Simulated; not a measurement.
## CdSnN2 (model structure, from the beta NaFeO2 type, Pna2₁, No. 33): smallest direct gap on the k points sampled by level of theory

No measured value is used here.

```tsv
level (code)	value (eV)
LDA	0.04
PBE+SOC	0.04
PBEsol+SOC	0.04
HSE06	0.82
```

Computed values are for a static lattice. Levels without +SOC have no spin–orbit coupling; where heavier elements are present it shifts gaps, mostly down, and can invert bands.  The 0.04 eV values of LDA, PBE+SOC and PBEsol+SOC are separations between the last filled and first empty band by count, on a 10×8×10 mesh. They are smaller than the smearing (0.05 eV) and don't show that a gap is open: bands can cross between the sampled points. HSE06 was run on a coarser 4×4×6 mesh, and a hybrid on a coarse mesh can open a false gap. Values are at the PBEsol cell. Cutoffs and k meshes differ between the levels. The program's density-functional and Hartree–Fock values are scalar-relativistic unless marked +SOC, with PAW data made under PBE.

A model structure was made by putting elements into a prototype or built by hand; it is no filed structure, need not be a known phase, and can be a saddle point held by its symmetry.

The program is a code for electronic structure.
